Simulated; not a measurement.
Worked example: self-consistent single point of KRuF6 (R3m, 8 atoms in the cell) in the unnamed code.

Method of the run: PBEsol, default PAW files made with PBE (plane waves; the unnamed code).

```xyz
8
Lattice="3.7618 2.1719 2.4462 -3.7618 2.1719 2.4462 0.0000 -4.3438 2.4462" Properties=species:S:1:pos:R:3 pbc="T T T"
K      0.0000     0.0000     3.7192
Ru     0.0000     0.0000     0.0000
F      0.0000    -2.8269     3.5608
F      0.0000     2.8269     3.7777
F      2.4482     1.4134     3.5608
F     -2.4482    -1.4134     3.7777
F     -2.4482     1.4134     3.5608
F      2.4482    -1.4134     3.7777
```
Moments meant for the start (each program seeds them in its own way; μB, in the order of the atoms K Ru F F F F F F): 0.0 2.0 0.0 0.0 0.0 0.0 0.0 0.0.

Reference input (self-consistent single point, DFT, PBEsol, plane waves, default PAW files made with PBE): basis.ecutwfc = 30.9 Ry; kpoints.mp_grid.grid = 3 3 3; hamiltonian.xc = pbesol; hamiltonian.pseudopotentials = {kind: paw} (the program's default PAW files); magnetization.spin_polarized = true; scf.occupations.method = fermi_dirac; scf.occupations.width = 0.0007 Ry. This run's input differs from it in these lines:

Unnamed-code input:
```diff
@@ -15,3 +15,3 @@
 basis:
-  ecutwfc: 30.9 Ry
+  ecutwfc: 61.7 Ry
 kpoints:
```

Output (repeated stretches shortened):

```
SCF iter   1: F=—  HF=-12138.381275 eV  |F-HF|=—  |Δ(HF+E_count)|=         —  Δρ=5.41e-2 (↑5.23e-2 ↓5.41e-2)  dr2=8.67e0  dr2_m=6.84e-1  M=3.000 μB ∫|m|=3.029 μB  β_m=0.30  ethr=3.10e-3  ⟨swp⟩=7.3  Hψ=2206  notcnv=0
Mixer restart at iter 1: flushing history
all-band conjugate gradients solve this SCF's bands
preconditioner: auto → Resta (q_TF=auto, 2.476 Å⁻¹)
   [... lines left out ...]
SCF iter  11: F=—  HF=-12135.482472 eV  |F-HF|=—  |Δ(HF+E_count)|=   1.48e-7  Δρ=2.82e-6 (↑2.80e-6 ↓2.82e-6)  dr2=3.75e-8  dr2_m=1.53e-10  M=3.000 μB ∫|m|=3.073 μB  β_m=0.86  ethr=1.77e-9  ⟨swp⟩=2.0  Hψ=710  notcnv=0  defer=47
SCF iter  12: F=-12135.482472 eV  HF=-12135.482472 eV  |F-HF|=6.80e-9  |Δ(HF+E_count)|=   4.73e-8  Δρ=2.74e-6 (↑1.70e-6 ↓2.74e-6)  dr2=1.90e-8  dr2_m=8.15e-10  M=3.000 μB ∫|m|=3.073 μB  ethr=5.59e-11  ⟨swp⟩=10.4  Hψ=2482  notcnv=0
SCF 1 converged in 12 iterations: F = -12135.482472 eV  dr2 = 1.90e-8
Magnetization: 3.0000 μB (35.0000 up, 32.0000 down)
Absolute magnetization: 3.0789 μB (∫|ρ↑−ρ↓|, with the PAW one-centre terms)
Spin contamination: 0.0062 ħ² per cell (⟨S²⟩ above its minimum at these occupations)
Per-site moments (μB) at R_I (Å): [(0.0015803799344329928, 1.166341514682146), (1.5368225025884177, 0.7764794636600736), (0.13347183632157017, 0.7764794636600736), (0.131590145728818, 0.7764794636600737), (0.13347183632157006, 0.7764794636600737), [...]
Free energy (F): -12135.482472 eV
Internal energy: -12135.482472 eV  (E = F + TS)
E sigma→0 (E₀):  -12135.482472 eV
Fermi energy:    3.070083 eV
--- Forces (eV/Å), atoms counted from 1 ---
  atom   1  K     -0.00000000     0.00000000    -0.06051151
   [... lines left out ...]
  atom   8  F      0.29958649    -0.17296634     0.23890973
--- Stress (GPa, compression-positive) ---
       -1.436354      -0.000000      -0.000000
       -0.000000      -1.436354       0.000000
       -0.000000       0.000000      -1.699859
  P = ⅓ Tr σ = -1.5242 GPa (-15.242 kbar)
  The stress holds the Pulay correction. Without it, at fixed plane waves, as pw.x and ABINIT print it: P = -1.5565 GPa
```

The run converged in 12 iterations. Against the reference run the free energy goes down by 5.7 meV/atom, the pressure stays at -1.52 GPa, the largest force hardly changes (0.450 to 0.453 eV/Å), the gap on the mesh stays at 1.193 eV and the size of the net moment stays at 0.38 μB/atom.

The starting cell comes from a database of computed structures (which also holds hypothetical and non-ambient phases and stackings), without a prior relaxation at this level. Its lattice was rescaled by up to half a per cent. One atom was moved a little off its site on purpose. With one magnetic atom in the cell only a parallel order is possible. The unnamed code's pressure includes its estimate of the finite-basis (Pulay) stress.
